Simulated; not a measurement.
```
AgBr
1.0
    4.09015     0.00000     0.00000
    0.00000     4.09015     0.00000
    2.04507    -2.04507     2.89217
Ag Br
1 1
Direct
  0.00000   0.00000   0.00000
  0.50000   0.50000   0.00000
```

The cell is taken as given.

Transport runs along the normal of the first two printed cell vectors, the (001) plane of the conventional cell.

No gap correction and no spin-orbit coupling; mid-gap is the computed energy nearest the middle.

### Question
Predict the band gap and the smallest decay constant κ at mid-gap from r2SCAN.

### Answer
Gap 1.29 eV on a 10×10×10 mesh; κ = 0.178 1/Å, at the zone centre.
